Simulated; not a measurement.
Consider Mg2Sn (space group Fm-3m, No. 225; a = 6.818 Å; relaxed with 0.1 eV smearing). Axes: x, y, z lie along the cube axes.

Computed with an electronic-structure code, PBE, PAW, cutoff 420 eV, scalar-relativistic without spin-orbit coupling.

Strains are applied to the cell and any free atomic positions relax; under biaxial strain the out-of-plane vector relaxes too.

One change was made to it. Results:

The volume per atom shrinks by 0.65 Å³ to 25.76 Å³; the energy increases by 4.3 meV/atom.

Q: Which of these changes matches the shifts?
(A) biaxial strain +2.08 %, plane normal [111], relaxed out of plane
(B) biaxial strain +1.25 %, plane normal [111], relaxed out of plane
(C) biaxial strain −0.83 %, plane normal [111], relaxed out of plane
(D) biaxial strain −1.67 %, plane normal [111], relaxed out of plane

A: D, biaxial strain −1.67 %, plane normal [111], relaxed out of plane. For comparison, the energy relative to the base in the other runs: biaxial strain −0.83 %, plane normal [111], relaxed out of plane gives +1.0 meV/atom; biaxial strain +2.08 %, plane normal [111], relaxed out of plane gives +6.0 meV/atom; biaxial strain +1.25 %, plane normal [111], relaxed out of plane gives +2.2 meV/atom.

No phonon test of stability was made.
